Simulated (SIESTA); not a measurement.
Several settings converged on CdHgSe2 (R3m, 4 atoms in the cell)

```
CELL_PARAMETERS angstrom
      2.17039     1.25308     7.08105
     -2.17039     1.25308     7.08105
      0.00000    -2.50615     7.08105
ATOMIC_POSITIONS crystal
  Cd 0.50268 0.50268 0.50268
  Hg 0.99985 0.99985 0.99985
  Se 0.87420 0.87420 0.87420
  Se 0.37560 0.37560 0.37560
```

Base method: SIESTA with GGA PBEsol, numerical atomic orbitals DZP, PseudoDojo PBEsol standard norm-conserving potentials (rewritten from UPF to PSML).

Base settings: XC.functional = GGA; XC.authors = PBEsol; potentials = PseudoDojo PBEsol standard; PAO.BasisSize = DZP; PAO.EnergyShift = 0.01 Ry; MeshCutoff = 400 Ry; kgrid.MonkhorstPack = 4 4 4; OccupationFunction = MP; OccupationMPOrder = 0; ElectronicTemperature = 1160.45 K.

Core times come from one kind of shared machine, to one figure; runs under 30 s give none. Their scatter here is as large as the differences between steps, so they don't show which setting is cheaper.

**Shifted k-point meshes**

Shifted meshes do not hold Γ, so a gap read on them misses any band edge there.

Only quantities that move along the ladder and can be compared are tabulated.

| kgrid.MonkhorstPack | free energy less the last step's (meV/atom) | pressure (GPa) | largest difference of a force vector from the last step's (eV/Å) | gap on the mesh (eV) | core time / last (rough) |
|---|---|---|---|---|---|
| 2 2 2 shifted by 0.5 0.5 0.5 | 250.23 | -0.91 | 0.419 | 1.150 | 0.7 |
| 4 4 4 shifted by 0.5 0.5 0.5 | 12.15 | -2.61 | 0.027 | 0.649 | 0.8 |
| 6 6 6 shifted by 0.5 0.5 0.5 | 1.31 | -2.72 | 0.002 | 0.447 | 0.7 |
| 8 8 8 shifted by 0.5 0.5 0.5 | 0.20 | -2.73 | 0.000 | 0.342 | 0.4 |
| 10 10 10 shifted by 0.5 0.5 0.5 | 0.00 | -2.73 | 0.000 | 0.279 | 1 |

Coarsest kgrid.MonkhorstPack that holds the pressure within 0.2 GPa of the last step, with all finer ones: 4 4 4 shifted by 0.5 0.5 0.5; the step before is off by 1.8 GPa.

Coarsest kgrid.MonkhorstPack that holds the free energy within 0.5 meV/atom of the last step, with all finer ones: 8 8 8 shifted by 0.5 0.5 0.5; the step before is off by 1.3 meV/atom.

Coarsest kgrid.MonkhorstPack that holds the forces within 0.01 eV/Å of the last step, with all finer ones: 6 6 6 shifted by 0.5 0.5 0.5; the step before is off by 0.027 eV/Å.

**The width of Fermi-Dirac smearing**

In this ladder: kgrid.MonkhorstPack = 7 7 7; OccupationFunction = FD; OccupationMPOrder = default.

Only quantities that move along the ladder and can be compared are tabulated.

| ElectronicTemperature | free energy less the last step's (meV/atom) | pressure (GPa) | largest difference of a force vector from the last step's (eV/Å) | core time / last (rough) |
|---|---|---|---|---|
| 11604.5 K | -334.48 | 0.55 | 0.114 | 0.9 |
| 3481.36 K | -5.28 | -2.63 | 0.012 | 1 |
| 1160.45 K | -0.42 | -2.72 | 0.004 | 0.6 |
| 116.05 K | 0.00 | -2.73 | 0.000 | 1 |

Widest ElectronicTemperature that holds the free energy within 2 meV/atom of the last step, with all finer ones: 1160.45 K; the step before is off by 5.3 meV/atom.

Widest ElectronicTemperature that holds the forces within 0.02 eV/Å of the last step, with all finer ones: 3481.36 K; the step before is off by 0.11 eV/Å.

Widest ElectronicTemperature that holds the pressure within 0.05 GPa of the last step, with all finer ones: 1160.45 K; the step before is off by 0.10 GPa.

On the base run: the starting cell comes from a database of computed structures (which also holds hypothetical and non-ambient phases and stackings), without a prior relaxation at this level. Its lattice was rescaled by up to half a per cent. One atom was moved a little off its site on purpose. Spin-orbit coupling is off. Values carry the incompleteness of an atom-centred basis.
